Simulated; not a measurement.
Start of a relaxation of (MgSe)7/(CdS)7 zinc blende (110) superlattice on CdS (MgSe and CdS held in this type, which need not be the stable form):

```yaml
crystal:
  lattice:
    - [4.19022, 0.00000, 0.00000]
    - [0.00000, 5.92528, 0.00000]
    - [0.00000, 0.00000, 29.58335]
  atoms:
    - { symbol: Mg, position: [0.00000, 0.00000, 0.00000] }
    - { symbol: Se, position: [0.50000, 0.25000, 0.00000] }
    - { symbol: Mg, position: [0.50000, 0.50000, 0.07204] }
    - { symbol: Se, position: [0.00000, 0.75000, 0.07204] }
    - { symbol: Mg, position: [0.00000, 0.00000, 0.14407] }
    - { symbol: Se, position: [0.50000, 0.25000, 0.14407] }
    - { symbol: Mg, position: [0.50000, 0.50000, 0.21611] }
    - { symbol: Se, position: [0.00000, 0.75000, 0.21611] }
    - { symbol: Mg, position: [0.00000, 0.00000, 0.28815] }
    - { symbol: Se, position: [0.50000, 0.25000, 0.28815] }
    - { symbol: Mg, position: [0.50000, 0.50000, 0.36018] }
    - { symbol: Se, position: [0.00000, 0.75000, 0.36018] }
    - { symbol: Mg, position: [0.00000, 0.00000, 0.43222] }
    - { symbol: Se, position: [0.50000, 0.25000, 0.43222] }
    - { symbol: Cd, position: [0.50000, 0.50000, 0.50365] }
    - { symbol: S, position: [0.00000, 0.75000, 0.50365] }
    - { symbol: Cd, position: [0.00000, 0.00000, 0.57447] }
    - { symbol: S, position: [0.50000, 0.25000, 0.57447] }
    - { symbol: Cd, position: [0.50000, 0.50000, 0.64529] }
    - { symbol: S, position: [0.00000, 0.75000, 0.64529] }
    - { symbol: Cd, position: [0.00000, 0.00000, 0.71611] }
    - { symbol: S, position: [0.50000, 0.25000, 0.71611] }
    - { symbol: Cd, position: [0.50000, 0.50000, 0.78693] }
    - { symbol: S, position: [0.00000, 0.75000, 0.78693] }
    - { symbol: Cd, position: [0.00000, 0.00000, 0.85775] }
    - { symbol: S, position: [0.50000, 0.25000, 0.85775] }
    - { symbol: Cd, position: [0.50000, 0.50000, 0.92857] }
    - { symbol: S, position: [0.00000, 0.75000, 0.92857] }
```

The numbers are results of PBE (plane waves to 420 eV, PAW), not measurements. Scalar-relativistic, without spin–orbit coupling. Its k-point mesh 6×4×1, Fermi–Dirac width 0.01 eV.

Held fixed: cell quantities a, b, angles; free forces relaxed under 0.02 eV/Å.

Problem. What does it relax into, and how much energy is released?

Solution. The energy falls by 0.120 eV, and the end has space group Pmm2, which the start had and the run cannot lower.

```yaml
crystal:
  lattice:
    - [4.19022, 0.00000, 0.00000]
    - [0.00000, 5.92528, 0.00000]
    - [0.00000, 0.00000, 29.63578]
  atoms:
    - { symbol: Mg, position: [0.00000, 0.98706, 0.99822] }
    - { symbol: Se, position: [0.50000, 0.24040, 0.00034] }
    - { symbol: Mg, position: [0.50000, 0.48970, 0.07196] }
    - { symbol: Se, position: [0.00000, 0.74391, 0.07114] }
    - { symbol: Mg, position: [0.00000, 0.98904, 0.14364] }
    - { symbol: Se, position: [0.50000, 0.24314, 0.14400] }
    - { symbol: Mg, position: [0.50000, 0.48955, 0.21611] }
    - { symbol: Se, position: [0.00000, 0.74384, 0.21611] }
    - { symbol: Mg, position: [0.00000, 0.98904, 0.28858] }
    - { symbol: Se, position: [0.50000, 0.24314, 0.28822] }
    - { symbol: Mg, position: [0.50000, 0.48970, 0.36026] }
    - { symbol: Se, position: [0.00000, 0.74391, 0.36108] }
    - { symbol: Mg, position: [0.00000, 0.98706, 0.43400] }
    - { symbol: Se, position: [0.50000, 0.24040, 0.43188] }
    - { symbol: Cd, position: [0.50000, 0.50826, 0.50429] }
    - { symbol: S, position: [0.00000, 0.75927, 0.50349] }
    - { symbol: Cd, position: [0.00000, 0.00921, 0.57432] }
    - { symbol: S, position: [0.50000, 0.25917, 0.57501] }
    - { symbol: Cd, position: [0.50000, 0.50983, 0.64554] }
    - { symbol: S, position: [0.00000, 0.75997, 0.64525] }
    - { symbol: Cd, position: [0.00000, 0.00930, 0.71611] }
    - { symbol: S, position: [0.50000, 0.25941, 0.71611] }
    - { symbol: Cd, position: [0.50000, 0.50983, 0.78668] }
    - { symbol: S, position: [0.00000, 0.75997, 0.78697] }
    - { symbol: Cd, position: [0.00000, 0.00921, 0.85790] }
    - { symbol: S, position: [0.50000, 0.25917, 0.85721] }
    - { symbol: Cd, position: [0.50000, 0.50826, 0.92793] }
    - { symbol: S, position: [0.00000, 0.75927, 0.92873] }
```
